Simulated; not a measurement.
KNbO₃ under load (space group Pm-3m), PBEsol with spin-orbit coupling, rigid bands. Condition of this run: hydrostatic pressure -2 GPa (the target of the relaxation). Band gap 1.47 eV, N_c = 2.71e19 cm⁻³ and N_v = 4.34e20 cm⁻³ at 300 K, conductivity masses of 0.459 mₑ (electrons) and 2.02 mₑ (holes). Take k_BT = 0.02585 eV.

**Question.** What thermal injection velocity √(2k_BT/πm) limits a ballistic channel?

**Answer.** 7.94e6 cm/s for electrons and 3.79e6 cm/s for holes, a ratio of √(m_h/m_e) = 2.10, for dilute carriers.

**Question.** What built-in voltage has an abrupt junction with N_A = 1e17 and N_D = 1e17 cm⁻³, all dopants ionised?

**Answer.** V_bi = E_g/e − (k_BT/e) ln(N_c N_v/(N_A N_D)) = 1.47 − 0.02585 × 13.98 = 1.11 V, for the computed gap.

**Question.** Find the intrinsic carrier density and the intrinsic Fermi level.

**Answer.** n_i = √(N_c N_v) exp(−E_g/2k_BT) = 1.08e20 × exp(−28.43) = 4.9e7 cm⁻³. The level lies (k_BT/2) ln(N_v/N_c) = 36 meV from mid-gap (positive towards the conduction band). Each 0.1 eV added to the gap lowers n_i by a factor of 6.9.

Rigid bands with the computed gap; masses take one relaxation time for all states.

KNbO3 under load (space group Pm-3m): a high-temperature phase held by its symmetry.
